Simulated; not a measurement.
**A computed series for CdTe: pressure series**

Base system: CdTe in the rock salt structure (space group Fm-3m, No. 225; a = 6.1252 Å).

Cell and atoms are relaxed at each pressure.

Method: PBE, no SOC.

Notes on the quantities. enthalpy: H = E + PV relative to the base's energy.

| change | lattice parameter a | enthalpy |
|---|---|---|
| base | 6.125 Å | – |
| pressure −2 GPa | 6.225 Å | -0.37 eV/atom |
| pressure −1 GPa | 6.172 Å | -0.18 eV/atom |
| pressure 0.3 GPa | 6.112 Å | +0.05 eV/atom |
| pressure 0.7 GPa | 6.096 Å | +0.12 eV/atom |
| pressure 1.5 GPa | 6.065 Å | +0.26 eV/atom |
| pressure 3 GPa | 6.012 Å | +0.52 eV/atom |
| pressure 5 GPa | 5.951 Å | +0.86 eV/atom |
| pressure 7.5 GPa | 5.885 Å | +1.26 eV/atom |
| pressure 10 GPa | 5.828 Å | +1.65 eV/atom |

Load acts through the strain it causes; cell and atoms are relaxed under it. Whether these cells are dynamically stable was not tested. No other phases were tried under pressure. The final runs are not spin-polarised. This is not the structure that CdTe has at room temperature and ambient pressure.
